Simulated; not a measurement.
A user runs the unnamed code on Tc (P6_3/mmc, 4 atoms in the cell) and asks whether the run is sound. The aim is a self-consistent single point with DFT, PBE, plane waves, PAW files.

Cell that was meant: a = 2.7005 Å, b = 2.7005 Å, c = 8.6452 Å, α = 90.00°, β = 90.00°, γ = 120.00°.

Part of the input:

Unnamed-code input:
```yaml
# Tc
crystal:
  lattice:
    - [5.10313200, 0.00000000, 0.00000000]
    - [-2.55156700, 4.41944200, 0.00000000]
    - [0.00000000, 0.00000000, 16.33696800]
  atoms:
    - { symbol: Tc, position: [0.00000000, 0.00000000, 0.00000000] }
    - { symbol: Tc, position: [0.00000000, 0.00000000, 0.50000000] }
    - { symbol: Tc, position: [0.33333300, 0.66666700, 0.25000000] }
    - { symbol: Tc, position: [0.66666700, 0.33333300, 0.75000000] }
kpoints:
  mp_grid: { grid: [9, 9, 3] }
hamiltonian:
```

Output (repeated stretches shortened):

```
   [... lines left out ...]
Bands: 36, of which v1, the nominal top of the filled ones, is band 30 counted from 1 (29 counted from 0)
Symmetry: 24 space group operations
Space group: P63/mmc (ITA 194), of the structure as read, at distance tolerance 7.2e-5 Å
k-points: 24 of 243
Initial density: superposition of atomic densities (chi_scale 0.1, normalization cell)
Initial wavefunctions: pseudopotential atomic-orbital guess
Eigensolver: davidson
Functional: x = pbe(κ = 0.804, μ = 0.2195149727645171), c = pbe(β = 0.06672455060314922)
SCF iter   1: F=—  HF=-21560.657512 eV  |F-HF|=—  |Δ(HF+E_count)|=         —  Δρ=6.32e-2  dr2=2.43e1  ethr=3.10e-3  ⟨swp⟩=4.0  Hψ=2485  notcnv=0
all-band conjugate gradients solve this SCF's bands
preconditioner: auto → LDOS
SCF iter   2: F=—  HF=-21556.308480 eV  |F-HF|=—  |Δ(HF+E_count)|=    4.35e0  S|Δr|=    0.00e0  Δρ=1.19e-2  dr2=3.81e-1  ethr=3.10e-3  ⟨swp⟩=3.2  Hψ=2390  notcnv=0
   [... lines left out ...]
SCF iter  19: F=—  HF=-21556.242365 eV  |F-HF|=—  |Δ(HF+E_count)|=   2.42e-8  S|Δr|=    0.00e0  Δρ=4.47e-6  dr2=1.75e-7  ethr=1.38e-9  ⟨swp⟩=1.1  Hψ=866  notcnv=0
SCF iter  20: F=-21556.242365 eV  HF=-21556.242365 eV  |F-HF|=3.38e-9  |Δ(HF+E_count)|=   1.88e-9  S|Δr|=    0.00e0  Δρ=6.97e-7  dr2=4.27e-9  ethr=1.67e-10  ⟨swp⟩=3.8  Hψ=2282  notcnv=0
SCF 1, on 36 bands, converged in 20 iterations: F = -21556.242365 eV; the run's SCF on all bands comes behind
The result of the SCF on 36 bands, without a stress, told ahead of the SCF on all bands, whose result is the run's:
Stability not checked (fill_not_monotonic)
Free energy (F): -21556.242365 eV
Internal energy: -21556.198096 eV  (E = F + TS)
E sigma→0 (E₀):  -21556.231298 eV
Entropy (-TS):   -0.044269 eV (-11.067 meV/atom)
Fermi energy:    -0.033918 eV
--- Forces (eV/Å), atoms counted from 1 ---
  atom   1  Tc     0.00000000     0.00000000     0.00000000
   [... zero for the other atoms too ...]
   [... lines left out ...]
Crystal: 4 atoms, lattice volume = 368.448 Å³
preconditioner: auto → LDOS
Free energy (F): -21556.237711 eV
Fermi energy:    -0.033377 eV
   [... lines left out ...]
   [... zero for the other atoms too ...]
--- Stress (GPa, compression-positive) ---
       -3.927884       0.000000       0.000000
        0.000000      -3.927884       0.000000
        0.000000       0.000000      -4.170098
  P = ⅓ Tr σ = -4.0086 GPa (-40.086 kbar)
  The stress holds the Pulay correction. Without it, at fixed plane waves, as pw.x and ABINIT print it: P = -4.0099 GPa
```

Problem. Is anything amiss in this input, and did it matter?

Solution. The run is not sound. The fault is this: lattice typed in bohr, read as angstrom. Bohr and ångström differ by a factor of 1.89; the cell that the program reads is then far too large or far too small. To fix it, give the lengths in the unit that the key or card expects. The run converged in 27 iterations without an error; against the sound input the free energy rises by 8.93 eV/atom and the pressure goes from 19.04 to -4.01 GPa.

An input that runs soundly differs in these lines (not the only fix; some lines may just follow from the change or write a value another way):
```diff
-    - [5.10313200, 0.00000000, 0.00000000]
-    - [-2.55156700, 4.41944200, 0.00000000]
-    - [0.00000000, 0.00000000, 16.33696800]
+    - [2.70046100, 0.00000000, 0.00000000]
+    - [-1.35023100, 2.33866800, 0.00000000]
+    - [0.00000000, 0.00000000, 8.64515100]
```

With that input, the run converged in 7 iterations: free energy E − TS (on the zero of these files) -21591.9472 eV; Fermi level (on the code's own zero) 23.81 eV; pressure 19.04 GPa (DFT, PBE, plane waves, PAW files).

On the sound input: the starting cell comes from a database of computed structures (which also holds hypothetical and non-ambient phases and stackings), without a prior relaxation at this level. Its lattice was rescaled by a random factor within 2.5 % of one. Spin polarisation is off, in the wrongly enlarged cell too: atoms that far apart would carry magnetic moments, which lower the energy, so the rise in free energy given above is overstated. With a pressure of about 19 GPa the cell is away from its equilibrium volume at this level. The unnamed code's pressure includes its estimate of the finite-basis (Pulay) stress.
